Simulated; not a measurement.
A 65-atom cell of O interstitial started at a bond centre + C on the Si site (second shell) in silicon, charge 0, off equilibrium (a step of a relaxation). These are PBE, PAW (plane waves to 420 eV) values and carry that method's errors. 2×2×2 shifted k-points, no spin polarisation. The relaxation began from host sites, with small random moves. Other starts of this defect can end lower.

```
65
Lattice="10.940 0.000 0.000 0.000 10.940 0.000 0.000 0.000 10.940" Properties=species:S:1:pos:R:3 pbc="T T T"
Si    -0.164    -0.144    -0.185
Si    -0.004     2.736     2.781
Si     1.701     1.518     1.691
Si     1.368     4.120     4.118
C      2.788     0.057     2.831
Si     2.757     2.752     0.061
Si     4.022     1.288     4.064
Si     4.122     4.127     1.382
Si     0.024    -0.004     5.457
Si     0.001     2.735     8.202
Si     1.372     1.372     6.834
Si     1.370     4.096     9.587
Si     2.732     0.004     8.206
Si     2.744     2.720     5.451
Si     4.096     1.364     9.585
Si     4.096     4.100     6.835
Si     0.001     5.472     0.008
Si     0.010     8.249     2.702
Si     1.371     6.846     1.359
Si     1.439     9.659     4.027
Si     2.735     5.479     2.738
Si     2.751     8.231     0.004
Si     4.102     6.843     4.099
Si     3.988     9.680     1.492
Si    -0.003     5.477     5.470
Si    -0.001     8.184     8.180
Si     1.368     6.838     6.828
Si     1.340     9.546     9.530
Si     2.738     5.473     8.210
Si     2.728     8.233     5.446
Si     4.096     6.856     9.581
Si     4.101     9.576     6.840
Si     5.447    -0.012     0.028
Si     5.452     2.713     2.751
Si     6.825     1.364     1.369
Si     6.832     4.094     4.101
Si     8.195    -0.003     2.733
Si     8.193     2.738     0.007
Si     9.574     1.355     4.102
Si     9.574     4.101     1.369
Si     5.454     0.003     5.459
Si     5.460     2.738     8.206
Si     6.825     1.366     6.834
Si     6.832     4.103     9.568
Si     8.187    -0.006     8.198
Si     8.204     2.733     5.474
Si     9.542     1.380     9.549
Si     9.572     4.103     6.840
Si     5.469     5.476    -0.001
Si     5.440     8.239     2.727
Si     6.824     6.843     1.375
Si     6.829     9.577     4.104
Si     8.205     5.474     2.738
Si     8.180     8.182    -0.002
Si     9.580     6.848     4.087
Si     9.515     9.563     1.333
Si     5.465     5.472     5.466
Si     5.470     8.209     8.203
Si     6.840     6.835     6.833
Si     6.821     9.571     9.582
Si     8.203     5.467     8.205
Si     8.206     8.205     5.462
Si     9.574     6.838     9.574
Si     9.571     9.574     6.829
O      0.940     0.356     0.792
```

Task: Which atoms (counted from 1) feel the largest forces, and how much energy is released by the end of this relaxation?

Result: 
```json
[
 {"atom": "O65", "Fx": "2.09", "Fy": "1.59", "Fz": "2.00", "size (eV/Å)": "3.30"},
 {"atom": "Si1", "Fx": "-1.77", "Fy": "-1.35", "Fz": "-1.40", "size (eV/Å)": "2.63"},
 {"atom": "Si3", "Fx": "0.32", "Fy": "-2.29", "Fz": "1.01", "size (eV/Å)": "2.52"},
 {"atom": "Si20", "Fx": "0.91", "Fy": "0.99", "Fz": "-0.84", "size (eV/Å)": "1.59"},
 {"atom": "Si7", "Fx": "-0.56", "Fy": "-1.09", "Fz": "-0.94", "size (eV/Å)": "1.54"},
 {"atom": "Si24", "Fx": "-0.64", "Fy": "0.96", "Fz": "0.62", "size (eV/Å)": "1.31"}
]
```
Relaxation lowers the energy by 1.02 eV.
